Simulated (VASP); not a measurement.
# GaN: shear stress against shear

GaN (wurtzite, P6_3mc, 11.756 Å³/atom and stress up to 0.19 GPa in the relaxed cell, c along z) under an engineering shear γ in the yz plane. PBE in VASP (plane waves, PAW), 600 eV, 12×12×6 Γ-centred mesh, Gaussian smearing 0.05 eV; ions are relaxed, or left where forces stay under 0.02 eV/Å, within the symmetry of each cell. Stress is positive for a compressed cell.

Here s stands for strain and y for shear stress.

```csv
strain (%),shear stress (GPa)
0.00,0.00
0.50,-0.44
1.00,-0.90
1.50,-1.34
3.00,?
```

### Question
Fit y against s with a straight line, and predict the withheld value at s = 3.00.

### Answer
Means: s 0.75000, y -0.670. About the means, the sum of products is -1.1200 and the sum of squares of s is 1.2500; the slope is their ratio. Least squares gives y = 0.002 - 0.8960·s. Residuals (row less fit): -0.002, 0.006, -0.006, 0.002; standard error 0.006 (degrees of freedom: 2). The slope gives the elastic constant C44 = 89.6 ± 0.6 GPa (± standard error of the fit, which holds the terms cut off). At the withheld row, y = 0.002 - 0.8960 × 3.0 = -2.686 GPa. The calculation gives -2.68 GPa, 0.006 GPa above the prediction (0.2 % of the range of y in the table). The row lies outside the fitted rows, so this is an extrapolation. From the scatter of the fitted rows alone, a prediction at this place has a standard error of 0.015 GPa, so the miss is 0.4 times that.

Rows are the converged runs of the series near zero and its far end, less any whose ions stayed unrelaxed beside relaxed ones; series whose fitted rows scatter by over a few per cent of the range, as at a crossing or softening among them, aren't shown in this form. Most that stay on the fit to the last digits aren't either.
